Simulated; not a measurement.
MgO2H2 (P-3m1, No. 164), treated with PBEsol (plane waves, PAW).

Settings: plane-wave cutoff 520 eV, 12×12×8 k mesh (along the axes of the cell as run), Fermi–Dirac smearing 0.01 eV, scalar-relativistic PAW data made under PBE.

Results at a series of volumes:

```csv
V (Å³/atom),E − E_lowest (meV/atom),P (GPa)
7.560,2.20,2.400
7.717,0.51,1.085
7.875,0.00,-0.004
8.032,0.47,-0.912
8.190,1.74,-1.630
```

Estimate the bulk modulus and its pressure derivative from these points.

V0 = 7.873 Å³/atom, B0 = 49.7 GPa, B′ = 8.7 (fit to the energies at full precision).

Shape and atoms are relaxed at each volume.

Note: the bulk modulus comes from volumes at which shape and atoms were relaxed.

Computed values are for the static lattice.

The program is a code for electronic structure.
